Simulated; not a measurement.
GaSb: point defects

Base system: an 8-atom supercell of GaSb in the zinc blende structure (space group F-43m, No. 216; a = 6.1324 Å) at its relaxed geometry.

One neutral defect a cell, atoms relaxed at fixed cell.

Level of theory: plane-wave PAW DFT at the r2SCAN level (unnamed code 500 eV), no spin-orbit coupling.

```csv
variant,pressure,largest displacement of a host atom from its site in the perfect cell,energy gained by relaxation
perfect supercell,0.0 GPa,–,–
"As on a Ga site, symmetric start",2.4 GPa,0.09 Å,0.17 eV
"Sn on a Sb site, symmetric start",0.1 GPa,0.03 Å,0.01 eV
"Sb on a Ga site (antisite), symmetric start",5.6 GPa,0.21 Å,0.85 eV
Ga vacancy,…,0.09 Å,–
```

### Question
Complete the table.

### Answer

- Ga vacancy, pressure: -2.8 GPa

The cell is small, so the values are those of an ordered compound at a high defect concentration; dilute-limit values will differ. Defects with a symmetric start kept the site's symmetry and may sit on a saddle; the others started slightly shaken. Starting moments died away, wholly or in part, for As on a Ga site, Sn on a Sb site, Sb on a Ga site (antisite) and Ga vacancy; another magnetic solution may exist.
